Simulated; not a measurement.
## By hand: formation energy of Li3HS (anti-perovskite, Pm-3m) from the elements

Subject: the formation energy of Li3HS (anti-perovskite, Pm-3m) from the elements. Reaction: S (Fddd) + 3 Li (bcc) + 1/2 H2 (gas) → Li3HS (anti-perovskite). Negative: the products are lower in energy. The value is per atom of the solid.

Li3HS (anti-perovskite, Pm-3m), 5 atoms in the cell; this is a structure built by hand that this text hasn't matched to a measured one. Conventional cell: a = 3.6903 Å, b = 3.6903 Å, c = 3.6903 Å, α = 90.00°, β = 90.00°, γ = 90.00°.

Setting: static, neutral cells (PAW) whose structures rest at the PBE+D3(BJ) level. The program runs with its default PAW set. Other levels take these structures. The lattices are those relaxed with PBE+D3(BJ), so at other levels the solids can be strained, which adds to the spread. Larger cells are relaxed from a start prepared with the learned potential CHGNet, on a coarser mesh till forces fall under 0.03 eV/Å, which some starts already meet.

Total energies of the cells in eV, at zero smearing width. They compare only within one column; the weights balance every element.

```csv
cell,atoms,weight,r2SCAN+D4,RPBE
Li3HS (anti-perovskite),5,+32,-1542.51588,-1542.13510
S (Fddd),32,−1,-28989.14945,-28976.18923
Li (bcc),1,−96,-205.12501,-205.42168
H2 (gas),2,−16,-31.89039,-32.07149
```

r2SCAN+D4: 32 × (-1542.51588) − (-28989.14945) − 96 × (-205.12501) − 16 × (-31.89039) = -169.111 eV; dividing by 160 atoms gives -1.06 eV/atom.

RPBE: 32 × (-1542.13510) − (-28976.18923) − 96 × (-205.42168) − 16 × (-32.07149) = -138.509 eV; dividing by 160 atoms gives -0.87 eV/atom.

What follows from the r2SCAN+D4 value: A formula unit of Li3HS has 5 atoms, so it forms with -1.0569 × 5 = -5.284 eV, or -509.8 kJ/mol at 96.485 kJ/mol per eV.
